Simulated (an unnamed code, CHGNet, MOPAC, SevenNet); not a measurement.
**How well does each level of theory give the equilibrium volume per atom of TeO2 (Pbca, No. 61)?**

Reference value: 15.36 Å³/atom (measured, temperature not stated, no zero-point or thermal correction, from a published cell, temperature and pressure not stated; literature value).

```json
[
 {"level (code)": "PM7 semi-empirical Hartree-Fock (MOPAC) (MOPAC)", "value (Å³/atom)": "13.31", "difference (%)": "-13.3"},
 {"level (code)": "CHGNet 0.3.0 (CHGNet)", "value (Å³/atom)": "16.70", "difference (%)": "+8.7"},
 {"level (code)": "SevenNet-0 (SevenNet)", "value (Å³/atom)": "16.29", "difference (%)": "+6.1"},
 {"level (code)": "SevenNet-l3i5 (SevenNet)", "value (Å³/atom)": "16.44", "difference (%)": "+7.0"},
 {"level (code)": "LDA (unnamed code)", "value (Å³/atom)": "14.30", "difference (%)": "-6.9"},
 {"level (code)": "PBE (unnamed code)", "value (Å³/atom)": "16.76", "difference (%)": "+9.1"},
 {"level (code)": "PBEsol (unnamed code)", "value (Å³/atom)": "15.17", "difference (%)": "-1.2"},
 {"level (code)": "r²SCAN (unnamed code)", "value (Å³/atom)": "15.93", "difference (%)": "+3.7"}
]
```

The reference's temperature isn't stated, so close values are not ranked against it. Off by more than 3.8 % (a bound picked here): PM7 semi-empirical Hartree-Fock (MOPAC) (-13.3 %), CHGNet 0.3.0 (+8.7 %), SevenNet-0 (+6.1 %), SevenNet-l3i5 (+7.0 %), LDA (-6.9 %), PBE (+9.1 %).

The reference has no zero-point or thermal correction, while the calculations are for a static lattice, so the differences are not the levels' errors alone. A static lattice is as a rule a little smaller than the measured one.  PM7 semi-empirical Hartree-Fock (MOPAC): the method was fitted mainly to molecules. PM7 semi-empirical Hartree-Fock (MOPAC): the run uses a supercell at the zone centre in place of a k mesh. Cutoffs differ between the levels. The unnamed code's density-functional and Hartree–Fock values are scalar-relativistic unless marked +SOC, with PAW data made under PBE.

Machine-learned potentials (CHGNet 0.3.0, SevenNet-0, SevenNet-l3i5) are trained on DFT data, which may include these solids.

Differences are worked out from the printed values.

The unnamed code is a quantum-chemistry and plane-wave program.
